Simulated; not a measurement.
Consider Zn in the hcp (Mg type) structure (space group P6_3/mmc, No. 194; relaxed with 0.1 eV smearing).

```xyz
2
Lattice="2.6129 0.0000 0.0000 -1.3065 2.2629 0.0000 0.0000 0.0000 4.7815" Properties=species:S:1:pos:R:3 pbc="T T T"
Zn     1.3065     0.7543     3.5861
Zn     0.0000     1.5086     1.1954
```

Cartesian axes are those of the cell as printed.

Method: PBEsol, no spin-orbit coupling, 25×25×13 k-mesh, 0.1 eV Fermi-Dirac smearing. The axial ratio of Zn is very sensitive to these settings: with a 20×20×10 mesh and 0.05 eV smearing, the cell relaxes to a = 2.636 Å and c = 4.657 Å. The pressure below is therefore approximate.

Before the change:

- Pressure = 0.0 GPa
- Band gap = zero

Modification: the cell is compressed by 2.00 % along z with no lateral relaxation; the atoms relax in the strained cell.

Task: Predict the new pressure.

Result: The pressure (mean of the normal stresses, compression positive) goes from zero to 1.5 GPa.

Task: How does this affect the band gap?

Result: The band gap is still zero.

Whether these cells are dynamically stable was not tested.
